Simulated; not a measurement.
A 63-atom cell of Si vacancy + N on the C site in 3C silicon carbide, charge 0, off equilibrium (a step of a relaxation). The numbers are results of PBE, PAW (plane waves to 420 eV), not measurements. 2×2×2 shifted k-points, spin-polarised from a moment of 1 μB. The relaxation began from the geometry relaxed at the charge before, with small random moves.

```
63
Lattice="8.760 0.000 0.000 0.000 0.000 -8.760 0.000 8.760 0.000" Properties=species:S:1:pos:R:3 pbc="T T T"
Si     0.014     2.141    -2.164
Si     2.168     2.136    -0.004
Si     2.178    -0.084    -2.185
C      1.065     3.269    -1.111
C      1.107     1.071    -3.230
C      3.253     1.034    -1.087
C      3.281     3.272    -3.287
Si     0.002     4.368    -0.032
Si     0.056     6.607    -2.195
Si     2.148     6.579    -0.019
Si     2.189     4.376    -2.185
N      1.263     7.526    -1.250
C      1.121     5.449    -3.272
C      3.305     5.497    -1.099
C      3.272     7.654    -3.321
Si     0.010     0.027    -4.394
Si    -0.036     2.186    -6.552
Si     2.182     2.177    -4.381
Si     2.140    -0.019    -6.563
C      1.088     3.295    -5.467
C      1.155     1.202    -7.538
C      3.281     1.082    -5.472
C      3.286     3.285    -7.668
Si     0.000     4.374    -4.376
Si    -0.019     6.558    -6.585
Si     2.187     6.567    -4.387
Si     2.184     4.383    -6.583
C      1.127     7.667    -5.482
C      1.058     5.501    -7.699
C      3.287     5.472    -5.478
C      3.240     7.681    -7.662
Si     4.390    -0.033    -0.009
Si     4.373     2.171    -2.187
Si     6.539     2.175     0.015
Si     6.553     0.005    -2.182
C      5.459     3.292    -1.090
C      5.462     1.086    -3.281
C      7.565     1.153    -1.148
C      7.668     3.282    -3.284
Si     4.375     4.376     0.005
Si     4.379     6.569    -2.186
Si     6.605     6.618    -0.006
Si     6.576     4.375    -2.187
C      5.461     7.651    -1.061
C      5.479     5.466    -3.284
C      7.717     5.507    -1.090
C      7.662     7.638    -3.247
Si     4.375    -0.007    -4.381
Si     4.368     2.184    -6.571
Si     6.570     2.190    -4.365
Si     6.605     0.003    -6.595
C      5.466     3.285    -5.475
C      5.466     1.098    -7.660
C      7.657     1.099    -5.468
C      7.651     3.292    -7.658
Si     4.378     4.372    -4.376
Si     4.373     6.573    -6.574
Si     6.572     6.571    -4.375
Si     6.566     4.382    -6.565
C      5.463     7.664    -5.470
C      5.470     5.468    -7.668
C      7.672     5.474    -5.465
C      7.578     7.574    -7.600
```

**Question.** Which atoms (counted from 1) feel the largest forces, and how much energy is released by the end of this relaxation?

**Answer.** 
```json
[
 {"atom": "Si42", "Fx": "-0.58", "Fy": "-1.33", "Fz": "-0.72", "size (eV/Å)": "1.62"},
 {"atom": "C28", "Fx": "-1.37", "Fy": "-0.46", "Fz": "0.33", "size (eV/Å)": "1.48"},
 {"atom": "C47", "Fx": "0.41", "Fy": "0.91", "Fz": "-0.61", "size (eV/Å)": "1.17"},
 {"atom": "Si32", "Fx": "-0.68", "Fy": "0.54", "Fz": "0.75", "size (eV/Å)": "1.15"},
 {"atom": "C63", "Fx": "0.26", "Fy": "0.60", "Fz": "0.88", "size (eV/Å)": "1.10"},
 {"atom": "Si19", "Fx": "0.91", "Fy": "0.44", "Fz": "-0.35", "size (eV/Å)": "1.07"}
]
```
Relaxation lowers the energy by 0.49 eV.
